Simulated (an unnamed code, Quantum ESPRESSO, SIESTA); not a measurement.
## Code comparison for PtAl2 (P1, 3 atoms in the cell)

Self-consistent single point, at a second geometry (atoms moved at random). First geometry:

```yaml
crystal:
  lattice:
    - [0.00000, 2.90004, 2.90004]
    - [2.90004, 0.00000, 2.90004]
    - [2.90004, 2.90004, 0.00000]
  atoms:
    - { symbol: Al, position: [0.25000, 0.25000, 0.25000] }
    - { symbol: Al, position: [0.75000, 0.75000, 0.75000] }
    - { symbol: Pt, position: [0.00000, 0.00000, 0.00000] }
```

Second geometry:
```
CELL_PARAMETERS angstrom
      0.00000     2.90004     2.90004
      2.90004     0.00000     2.90004
      2.90004     2.90004     0.00000
ATOMIC_POSITIONS crystal
  Al 0.25373 0.25043 0.24466
  Al 0.74004 0.74164 0.76743
  Pt 0.00622 0.00793 0.98791
```

Shared settings, as the unnamed code writes them: kpoints.mp_grid.grid = 13 13 13; scf.occupations.method = fermi_dirac; scf.occupations.width = 0.0073 Ry. Potentials and cutoffs stand in the table.

```csv
code,model,ΔF from the first geometry (meV/atom),pressure (GPa),largest force (eV/Å),cutoff
SIESTA,"GGA PBE, numerical atomic orbitals TZP, PseudoDojo PBE standard norm-conserving potentials (rewritten from UPF to PSML)",13.9,11.76,0.758,grid 400 Ry
unnamed code,"PBE, default PAW files",13.9,11.78,0.743,default
Quantum ESPRESSO,"PBE, PSlibrary PAW (PBE) pseudopotentials",14.0,11.83,0.752,45 Ry
```

Size of the force on each atom (eV/Å): Sizes of forces hide their directions.

| code | Al1 | Al2 | Pt3 |
|---|---|---|---|
| SIESTA | 0.117 | 0.758 | 0.705 |
| unnamed code | 0.107 | 0.743 | 0.710 |
| Quantum ESPRESSO | 0.108 | 0.752 | 0.720 |

On the unnamed code's run: spin-orbit coupling is off. Spin polarisation is off.

The spread over the programs that give each value: ΔF from the first geometry within 0.1 meV/atom; pressure within 0.07 GPa; largest force within 0.015 eV/Å.

SIESTA uses small atom-centred bases, whose incompleteness enters pressures, forces and empty levels differently from a plane-wave cutoff. The unnamed code's pressure is given at a fixed set of plane waves, as the other plane-wave codes print theirs; with its correction for the finite basis it is 11.85 GPa.

The starting cell has typed, rounded lattice constants, without a prior relaxation at this level. Its lattice was rescaled by a random factor within 2.5 % of one. For this run, on top of that: atoms moved at random.

Keys are those of the unnamed code.
